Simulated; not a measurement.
# Fe3C (space group P6_322, No. 182; ferromagnetic; a cell from a computed database, its experimental status unchecked)

```
Fe3C
1.0
    4.57169     0.00000     0.00000
   -2.28585     3.95920     0.00000
    0.00000     0.00000     4.24854
Fe C
6 2
Cartesian
 -1.55505   2.69342   2.12427
  1.46160   0.00000   0.00000
  0.73080   1.26578   2.12427
 -0.73080   1.26578   0.00000
  3.11010   0.00000   2.12427
  1.55505   2.69342   0.00000
  2.28585   1.31973   3.18640
  0.00000   2.63947   1.06213
```

The values are results of PBEsol (PAW, scalar-relativistic without spin-orbit coupling), not measurements. k-mesh 12×12×11 (Γ-centred); smearing 0.05 eV (Fermi–Dirac).

The volume per atom comes out as 9.61 Å³. The density comes out as 7.75 g/cm³ and the band gap comes out as zero. The magnetic state is ferromagnetic and the total energy comes out as -3398.317 eV/atom (σ→0; compares only within this code and set-up).

The magnetic state is the one reached from the starting moments; the real material's order can differ, and small cells can't hold many antiferromagnetic ones. No phonon test of stability was made.
